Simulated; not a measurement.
# Effect of pressure −2 GPa on Ni3Ge

Take Ni3Ge in the Cu3Au type structure (space group Pm-3m, No. 221; a = 3.534 Å; weakly magnetic (sensitive to the mesh)) as the base.

Now apply this change: a negative pressure, −2 GPa.

Calculations: r2SCAN, no spin-orbit coupling, earlier PAW set. Γ-centred 13×13×13 mesh, Fermi–Dirac width 0.05 eV.

```json
{
  "lattice_parameter_a": "354.5 pm (base 353.4 pm)",
  "shortest_interatomic_distance": "250.7 pm (base 249.9 pm)",
  "band_gap": "zero (base zero)",
  "magnetic_state": "weakly magnetic (sensitive to the mesh) (base weakly magnetic (sensitive to the mesh))",
  "largest_site_moment": "0.04 μB (base 0.04 μB)"
}
```

Final structure:

```yaml
crystal:
  lattice:
    - [3.54534, 0.00000, 0.00000]
    - [0.00000, 3.54534, 0.00000]
    - [0.00000, 0.00000, 3.54534]
  atoms:
    - { symbol: Ni, position: [0.50000, 0.00000, 0.50000] }
    - { symbol: Ni, position: [0.00000, 0.50000, 0.50000] }
    - { symbol: Ni, position: [0.50000, 0.50000, 0.00000] }
    - { symbol: Ge, position: [0.00000, 0.00000, 0.00000] }
```

The magnetic state is the one reached from the starting moments; the real material's order can differ, and small cells can't hold many antiferromagnetic ones. Load acts through the strain it causes; cell and atoms are relaxed under it. Stability against distortions was not tested. Starting moments died away, wholly or in part, for pressure −2 GPa and the base; another magnetic solution may exist.
